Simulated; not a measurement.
Subject: the formation energy of AlAs (zinc blende, F-43m) from the elements. Reaction: As (R-3m) + Al (fcc) → AlAs (zinc blende). Negative: the products are lower in energy. The value is per atom of the solid.

AlAs (zinc blende, F-43m), 2 atoms in the cell, k-point mesh 10×10×10 on the run's own vectors.
```
AlAs
1.0
    0.00000     2.83236     2.83236
    2.83236     0.00000     2.83236
    2.83236     2.83236     0.00000
Al As
1 1
Cartesian
  0.00000   0.00000   0.00000
  1.41618   1.41618   1.41618
```

As (R-3m), 2 atoms in the cell, k-point mesh 12×12×12 on the run's own vectors. Conventional cell: a = 3.784 Å, b = 3.784 Å, c = 10.104 Å, α = 90.00°, β = 90.00°, γ = 120.00°.

Al (fcc, Fm-3m), 1 atom in the cell, k-point mesh 26×26×26 on the run's own vectors. Conventional cell: a = 3.983 Å, b = 3.983 Å, c = 3.983 Å, α = 90.00°, β = 90.00°, γ = 90.00°.

Plane-wave PAW calculations with the program, its default PAW set, cutoff 420 eV, 500 eV for r2SCAN. The structures are at rest with PBE+D3(BJ); other levels are single points on them, but for the rows marked own geometry. HSE06 runs on coarser k-point meshes, mended by the PBE difference between the two meshes. Some cells are metallic or hold partly filled levels, where a hybrid on a coarse mesh is less sure. Neutral cells; Fermi-Dirac smearing of at most 0.10 eV in the solids, energies taken to zero width. The lattices are those relaxed with PBE+D3(BJ), so at other levels the solids can be strained, which adds to the spread. No zero-point or thermal terms.

Problem. What value does r2SCAN+D4 give?

Solution. -0.62 eV/atom, for As (R-3m) + Al (fcc) → AlAs (zinc blende).

Problem. How does the value move with the functional?

Solution. 
```json
[
 {"Method": "PBE+D3(BJ)", "value (eV/atom)": "-0.42", "less r2SCAN+D4": "0.20"},
 {"Method": "HSE06+D3(BJ)", "value (eV/atom)": "-0.55", "less r2SCAN+D4": "0.07"},
 {"Method": "r2SCAN+D4 (own geometry)", "value (eV/atom)": "-0.61", "less r2SCAN+D4": "0.01"}
]
```

The levels span 0.20 eV/atom, from r2SCAN+D4 (-0.62) to PBE+D3(BJ) (-0.42).
